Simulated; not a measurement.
## Formation energies carbides, borides, silicides and germanides: r2SCAN from PBE

Each is the energy of the compound less that of its elements in their usual solids (graphite, black P, α-B, solid Br, I and Hg) or diatomic gases, per atom. Values in eV/atom. Rows that turn metallic or change their spin order or moment between the two levels are left out.

Plane-wave PAW calculations with the program, its default PAW set, cutoff 420 eV, 500 eV for r2SCAN. The structures are at rest with PBE+D3(BJ); other levels are single points on them. Neutral cells; Fermi-Dirac smearing of at most 0.10 eV in the solids, energies taken to zero width. The lattices are those relaxed with PBE+D3(BJ), so at other levels the solids can be strained, which adds to the spread. A dispersion term (D3(BJ), or D4 for r2SCAN) was computed beside these levels and is taken off wherever the name lacks it. Static lattices, no vibrational contributions. Spin-orbit coupling is left out. † marks rows with a model cell or a structure that isn't matched here to a measured phase.
- A relaxation starts from a structure prepared with the learned potential CHGNet (row 1).
- A relaxation runs on a coarser mesh than the energies (row 1).

| system | spin state with PBE | PBE | r2SCAN |
|---|---|---|---|
| 1. NaC24 (P6/mmm) † | solids without spin | -0.01 | 0.00 |
| 2. CuAuC2 (R-3m) † | solids without spin | 1.89 | 1.91 |
| 3. SiGeC2 (P-4m2) † | solids without spin | 0.12 | 0.04 |
| 4. PbC (zinc blende) † | solids without spin | 1.47 | 1.40 |
| 5. MgC6 (P6/mmm) † | solids without spin | 0.25 | (withheld) |
| 6. PtC (rock salt) † | solids without spin | 1.46 | 1.45 |
| 7. TiC (rock salt) | solids without spin | -0.84 | -0.99 |
| 8. CaC6 (R-3m) † | solids without spin | -0.04 | -0.07 |

Fit a straight line of the r2SCAN value against the PBE value to the complete rows and predict the withheld entry.

With x = the PBE value and y = the r2SCAN value, the seven complete rows give Σx = 4.05, Σy = 3.74, Σx² = 8.5863, Σxy = 8.6241. The slope is b = (nΣxy − ΣxΣy)/(nΣx² − (Σx)²) = 1.035 and the intercept a = (Σy − bΣx)/n = -0.065 eV/atom. The fitted rows themselves scatter about the line by 0.04 eV/atom (root mean square; median size 0.04), most for row 1 (0.08). For row 5, x = 0.25 gives y = -0.065 + (1.035) × (0.25) = 0.19 eV/atom. The run itself gives 0.23 eV/atom, so the line misses by 0.04 eV/atom.
